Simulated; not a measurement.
Cell and atoms of amorphous Ge12Sb12Te30N3:

```
CELL_PARAMETERS angstrom
     11.31694    -0.81540    -0.89606
     -0.81540    12.28267     0.32092
     -0.89606     0.32092    12.16705
ATOMIC_POSITIONS crystal
  Ge 0.23176 0.64921 0.24995
  Ge 0.80237 0.35199 0.82574
  Ge 0.04512 0.83536 0.07438
  Ge 0.50627 0.71600 0.78603
  Ge 0.46160 0.84201 0.56770
  Ge 0.97209 0.68807 0.53214
  Ge 0.68227 0.94020 0.05522
  Ge 0.68184 0.50207 0.10138
  Ge 0.01343 0.79004 0.73902
  Ge 0.73869 0.77539 0.24297
  Ge 0.09491 0.14743 0.02034
  Ge 0.60536 0.04240 0.68127
  Sb 0.78089 0.16456 0.07068
  Sb 0.57953 0.69934 0.38393
  Sb 0.62030 0.01121 0.30889
  Sb 0.88625 0.49652 0.29861
  Sb 0.33324 0.97959 0.88500
  Sb 0.38987 0.26927 0.01260
  Sb 0.50346 0.37853 0.39615
  Sb 0.08968 0.94800 0.49912
  Sb 0.31547 0.08043 0.60779
  Sb 0.09685 0.24036 0.32559
  Sb 0.18756 0.46189 0.85090
  Sb 0.55480 0.36614 0.73263
  Te 0.22462 0.72543 0.54008
  Te 0.59499 0.29210 0.20541
  Te 0.28857 0.39525 0.65291
  Te 0.72729 0.83257 0.78084
  Te 0.43164 0.55960 0.21630
  Te 0.47464 0.55564 0.57597
  Te 0.31549 0.04615 0.10193
  Te 0.64465 0.24164 0.56723
  Te 0.87563 0.41312 0.03640
  Te 0.97808 0.04290 0.18625
  Te 0.18100 0.34631 0.11141
  Te 0.49651 0.50037 0.92105
  Te 0.19039 0.21764 0.81083
  Te 0.78798 0.75401 0.03523
  Te 0.71053 0.91870 0.52252
  Te 0.86541 0.14967 0.86372
  Te 0.32705 0.15054 0.37540
  Te 0.22667 0.71045 0.77200
  Te 0.13071 0.64231 0.02463
  Te 0.97244 0.74175 0.31190
  Te 0.83635 0.63173 0.75948
  Te 0.00354 0.15811 0.54790
  Te 0.96660 0.44625 0.69705
  Te 0.81903 0.22559 0.35983
  Te 0.04619 0.95032 0.87124
  Te 0.54474 0.15828 0.88365
  Te 0.12588 0.47306 0.40072
  Te 0.73850 0.52389 0.46554
  Te 0.46568 0.81306 0.99726
  Te 0.39027 0.86017 0.33037
  N  0.98125 0.83647 0.59073
  N  0.70206 0.91905 0.21483
  N  0.44389 0.97583 0.62989
```

These are PBE-D3(BJ), scalar-relativistic without spin-orbit coupling, PAW (unnamed code default set, large-core Te) (plane waves to 420 eV) values and carry that method's errors. Neutral PBE cell, which sets geometry, pressure and energy: sampling: a 2×2×2 Γ-centred mesh; Fermi-Dirac width 0.05 eV; collinear spin, started from a total moment of 1 μB. The cell holds an odd number of electrons, so the level spacing at the Fermi energy parts defect or band states and needn't be the band gap.

Preparation: random packing, a CHGNet melt and quench, and a DFT relaxation. N atoms were pushed apart under 1.9 Å during the dynamics, to hinder bonds among them. The hot cell started wider than the set density and was brought back towards it in steps. It is the lowest in DFT energy of 3 quenches. It is a model cell: composition and starting density were chosen by hand, and all elements were melted together. The geometry includes D3(BJ) dispersion. Its density started from a set value of 5.81 and ended at 6.16 g/cm³. The quench (nominally 150 K/ps over its main leg) was far faster than any real one, so the model tends to hold more defects than a real film. A cell of this size samples the disorder only roughly. Volume and shape were free in the relaxation.

Task: Give the pressure and the spacing of the highest filled and lowest empty levels.

Result: 
```yaml
Pressure on a 2×2×2 Γ-centred mesh: 0.27 GPa
Largest force and stress component on that mesh (the relaxation ran on one k-point at (1/4, 1/4, 1/4)): 0.35 eV/Å and 0.3 GPa
Level spacing at the Fermi energy on a 2×2×2 Γ-centred mesh (PBE): within the smearing (under twice its width)
net_moment: 0.00 μB
```

With an odd number of electrons and no net moment, the levels at the Fermi energy are partly filled.

Neighbours within Ge-Ge 2.81 Å, Ge-Sb 3.03 Å, Ge-Te 3.02 Å, Ge-N 2.29 Å, Sb-Sb 3.25 Å, Sb-Te 3.24 Å, Sb-N 2.52 Å, Te-Te 3.23 Å, Te-N 2.51 Å, N-N 1.70 Å count as bonded.
